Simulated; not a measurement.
Take ZnSiP₂ in the chalcopyrite structure (space group I-42d, No. 122; a = 5.4187 Å, c = 10.5394 Å) as the base.

Structures relaxed with PBE (plane waves to 420 eV, PAW, no spin-orbit coupling).

Base:

Simulated powder pattern, Cu Kα1, λ = 1.54056 Å (kinematic, ideal powder, no thermal factors, no anomalous dispersion; the 10 strongest lines at most, above 2 %, up to 2θ = 90°):

```csv
2θ (°),I/Imax (%),hkl
18.40,13,(101)
28.78,100,(112)
30.30,7.0,(103)
38.07,7.9,(211)
47.41,22,(220)
48.13,42,(204)
56.42,27,(312)
57.68,13,(116)
77.80,10,(316)
88.81,14,(424)
```

Perturbation: every lattice vector is stretched by 1.71 %; the atoms relax in the strained cell.

Task: How do the reflections move or split?

Result: 
Simulated powder pattern, Cu Kα1, λ = 1.54056 Å (kinematic, ideal powder, no thermal factors, no anomalous dispersion; the 10 strongest lines at most, above 2 %, up to 2θ = 90°):

```json
[
 {"2θ (°)": "18.08", "I/Imax (%)": "13", "hkl": "(101)"},
 {"2θ (°)": "28.29", "I/Imax (%)": "100", "hkl": "(112)"},
 {"2θ (°)": "29.77", "I/Imax (%)": "7.1", "hkl": "(103)"},
 {"2θ (°)": "37.41", "I/Imax (%)": "8.1", "hkl": "(211)"},
 {"2θ (°)": "46.57", "I/Imax (%)": "22", "hkl": "(220)"},
 {"2θ (°)": "47.27", "I/Imax (%)": "42", "hkl": "(204)"},
 {"2θ (°)": "55.39", "I/Imax (%)": "27", "hkl": "(312)"},
 {"2θ (°)": "56.63", "I/Imax (%)": "13", "hkl": "(116)"},
 {"2θ (°)": "76.26", "I/Imax (%)": "10", "hkl": "(316)"},
 {"2θ (°)": "86.94", "I/Imax (%)": "13", "hkl": "(424)"}
]
```

The indices refer to the base's conventional cell; one index is shown for lines that coincide.

No phonon test of stability was made.

The program is a quantum-chemistry and plane-wave code.
